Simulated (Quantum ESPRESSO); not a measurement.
**Several settings converged on P (R-3m, 2 atoms in the cell)**

```xyz
2
Lattice="1.7309 0.9993 3.1391 -1.7309 0.9993 3.1391 0.0000 -1.9987 3.1391" Properties=species:S:1:pos:R:3 pbc="T T T"
P      0.0000     0.0000     2.1385
P      0.0000     0.0000     7.2787
```

Base method: LDA (PZ), GBRV 1.5 ultrasoft (LDA) pseudopotentials (plane waves; Quantum ESPRESSO 7.5).

Base settings: ecutwfc = 40 Ry; ecutrho = 200 Ry; occupations = smearing; smearing = gaussian; degauss = 0.0073499 Ry; potentials = {P: p_lda_v1.5.uspp.F.UPF}; K_POINTS = automatic 11 11 11 0 0 0; conv_thr = 1e-11 Ry; mixing_beta = 0.5.

Core times come from one kind of shared machine, to one figure; runs under 30 s give none.

**Zone-centre phonons against the mesh**

In this ladder: ph.x.tr2_ph = 1e-14; ph.x.fildyn = dyn.G; dynmat.x.fildyn = dyn.G; dynmat.x.asr = crystal.

Frequencies are those of the unrelaxed cell, without the LO-TO term of polar crystals.

Only quantities that move along the ladder and can be compared are tabulated.

```tsv
K_POINTS	highest zone-centre frequency (cm⁻¹)
automatic 3 3 3 0 0 0	394.0
automatic 5 5 5 0 0 0	333.9
automatic 7 7 7 0 0 0	384.5
automatic 14 14 14 0 0 0	382.0
automatic 21 21 21 0 0 0	377.2
```

State of the highest zone-centre frequency at the end of the ladder: not settled. It scatters with the mesh rather than drifting one way: the base's 11 11 11 mesh, used in the next ladder, gives 360.5 cm⁻¹, well below the values on the 7 7 7 and 14 14 14 meshes. So the last step is no safe reference, and the next ladder's frequencies carry this mesh error.

**Zone-centre phonons against the SCF threshold**

In this ladder: ph.x.tr2_ph = 1e-14; ph.x.fildyn = dyn.G; dynmat.x.fildyn = dyn.G; dynmat.x.asr = crystal.

The mesh stays at the base's, so the ladder's end is converged at best in this setting alone.

Frequencies are those of the unrelaxed cell, without the LO-TO term of polar crystals.

Only quantities that move along the ladder and can be compared are tabulated.

| conv_thr | highest zone-centre frequency (cm⁻¹) | core time / last (rough) |
|---|---|---|
| 7.3e-05 Ry | 356.8 | 0.9 |
| 7.3e-07 Ry | 360.6 | 0.9 |
| 7.3e-09 Ry | 360.5 | 0.9 |
| 7.3e-11 Ry | 360.5 | 1.0 |
| 7.3e-13 Ry | 360.5 | 1 |

Coarsest conv_thr that holds the highest zone-centre frequency within 1 cm⁻¹ of the last step, with all finer ones: 7.3e-07 Ry; the step before is off by 3.8 cm⁻¹.

On the base run: the starting cell comes from a database of computed structures (which also holds hypothetical and non-ambient phases and stackings), without a prior relaxation at this level. Its lattice was rescaled by up to half a per cent. In the base run, with a pressure of about -4 GPa the cell is away from its equilibrium volume at this level.
